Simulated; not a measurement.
La2S3 (Pnma, No. 62)

Computed with r²SCAN (PAW).

Run with plane-wave cutoff 500 eV, 6×10×4 k mesh (along the axes of the cell as run), Fermi–Dirac smearing 0.05 eV, scalar-relativistic PAW data made under PBE.

Cell (relaxed at this level):

```
La2S3
1.0
    7.63020     0.00000     0.00000
    0.00000     4.16248     0.00000
    0.00000     0.00000    15.91683
La S
8 12
Direct
  0.14600   0.25000   0.79529
  0.85400   0.75000   0.20471
  0.35400   0.75000   0.29529
  0.64600   0.25000   0.70471
  0.76426   0.25000   0.45590
  0.23574   0.75000   0.54410
  0.73574   0.75000   0.95590
  0.26426   0.25000   0.04410
  0.37141   0.25000   0.43286
  0.62859   0.75000   0.56714
  0.12859   0.75000   0.93286
  0.87141   0.25000   0.06714
  0.14621   0.25000   0.21958
  0.85379   0.75000   0.78042
  0.35379   0.75000   0.71958
  0.64621   0.25000   0.28042
  0.48831   0.75000   0.10941
  0.51169   0.25000   0.89059
  0.01169   0.25000   0.60941
  0.98831   0.75000   0.39059
```

```json
{
  "band_gap": "1.35 eV (on the SCF k mesh)"
}
```

Measured, for comparison: band gap 2.73 eV (the sample's polymorph and temperature not stated, so it may not be the Pnma phase; no zero-point or thermal correction; as tabulated in Kim et al. (2020), doi:10.1038/s41597-020-00723-8).

Note: the relaxation could not lower the start's symmetry, so the cell can be a saddle point above a distorted one.

Spin–orbit coupling is not included.

Static lattice: no zero-point or thermal effects.
